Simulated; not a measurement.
## A computed series for TlBr: response to strain

Base system: TlBr in the CsCl type structure (space group Pm-3m, No. 221).

```
TlBr
1.0
    4.05322     0.00000     0.00000
    0.00000     4.05322     0.00000
    0.00000     0.00000     4.05322
Tl Br
1 1
Direct
  0.00000   0.00000   0.00000
  0.50000   0.50000   0.50000
```

Strains are applied to the cell and any free atomic positions relax.

Computed with PBE (plane waves to 420 eV, PAW, scalar-relativistic without spin-orbit coupling).

```csv
case,hole mass,band gap,pressure
base,"0.31 mₑ along k, 0.52 mₑ across (at X)",1.99 eV,-0.1 kbar
isotropic strain −2.50 %,"0.24 mₑ along k, 0.46 mₑ across (at X)",1.80 eV,18.1 kbar
isotropic strain −1.50 %,"0.26 mₑ along k, 0.48 mₑ across (at X)",1.88 eV,9.9 kbar
isotropic strain −1.00 %,"0.28 mₑ along k, 0.49 mₑ across (at X)",1.92 eV,6.3 kbar
isotropic strain −0.50 %,"0.29 mₑ along k, 0.50 mₑ across (at X)",?,3.0 kbar
isotropic strain +0.50 %,"0.33 mₑ along k, 0.53 mₑ across (at X)",2.03 eV,-2.9 kbar
isotropic strain +1.00 %,?,2.06 eV,-5.5 kbar
isotropic strain +2.00 %,–,2.13 eV,-10.1 kbar
isotropic strain +2.50 %,"0.41 mₑ along k, 0.58 mₑ across (at X)",2.15 eV,-12.1 kbar
isotropic strain +3.00 %,–,2.18 eV,-13.9 kbar
```

Problem. Complete the table.

Solution. 
- isotropic strain −0.50 %, band gap: 1.96 eV
- isotropic strain +1.00 %, hole mass: 0.35 mₑ along k, 0.54 mₑ across (at X)

Spin-orbit coupling, missing from the scalar runs, can matter with Tl. Effective masses come from finite differences of ±0.01 Å⁻¹. Along k means along the line from Γ to the band edge. Stability against distortions was not tested.

The program is a code for electronic structure.
